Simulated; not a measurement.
Base system: Yb in the fcc (Cu type) structure (space group Fm-3m, No. 225; a = 5.067 Å).

Method: PBEsol (PAW; 420 eV plane waves; no SOC), earlier PAW set.

One change was made to it. Results:

The lattice parameter a falls by 0.126 Å (5.067 Å → 4.941 Å); the band gap stays zero.

Task: What was done to the base?
(A) pressure 1.8 GPa
(B) pressure −1 GPa
(C) pressure −2 GPa
(D) pressure 30 GPa

Result: A, pressure 1.8 GPa. For comparison, the lattice parameter a in the other runs: pressure −1 GPa gives 5.156 Å; pressure 30 GPa gives 4.222 Å; pressure −2 GPa gives 5.265 Å.

The state of the 4f shell was not checked for lower solutions. Load acts through the strain it causes; cell and atoms are relaxed under it. Stability against distortions was not tested. Competing high-pressure phases were not computed. Seeded moments were not kept for the base. All final runs are without spin polarisation.
